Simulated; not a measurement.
## A computed series for WSi2: response to strain

The reference is WSi2 (space group I4/mmm, No. 139; a = 3.229 Å, c = 7.870 Å; relaxed with 0.1 eV smearing). Axes: x, y, z lie along a, b, c of the conventional cell.

Strains are applied to the cell and any free atomic positions relax.

The values are results of PBE (PAW, without spin-orbit coupling), not measurements.

Notes on the quantities. energy relative to the base: free energy F; pressure: mean of the normal stresses, compression positive.

```tsv
change	energy relative to the base	pressure	volume per atom
base	0 meV/atom	0.0 GPa	13.67 Å³
uniaxial strain ε_xx = −2.50 %	+12 meV/atom	5.6 GPa	13.33 Å³
uniaxial strain ε_xx = −2.00 %	+7.3 meV/atom	4.4 GPa	13.40 Å³
uniaxial strain ε_xx = −1.00 %	+1.8 meV/atom	___	13.54 Å³
uniaxial strain ε_xx = −0.50 %	+0.4 meV/atom	1.1 GPa	13.61 Å³
uniaxial strain ε_xx = +0.50 %	+0.4 meV/atom	-1.0 GPa	13.74 Å³
uniaxial strain ε_xx = +1.00 %	___	___	13.81 Å³
uniaxial strain ε_xx = +1.50 %	+3.9 meV/atom	-3.0 GPa	13.88 Å³
uniaxial strain ε_xx = +2.00 %	+6.8 meV/atom	-3.9 GPa	13.95 Å³
uniaxial strain ε_xx = +2.50 %	+11 meV/atom	-4.8 GPa	14.02 Å³
```

Q: What belongs in the blanks?

A: 
- uniaxial strain ε_xx = −1.00 %, pressure: 2.2 GPa
- uniaxial strain ε_xx = +1.00 %, energy relative to the base: +1.7 meV/atom
- uniaxial strain ε_xx = +1.00 %, pressure: -2.0 GPa

Stability against distortions was not tested. The final runs are not spin-polarised.
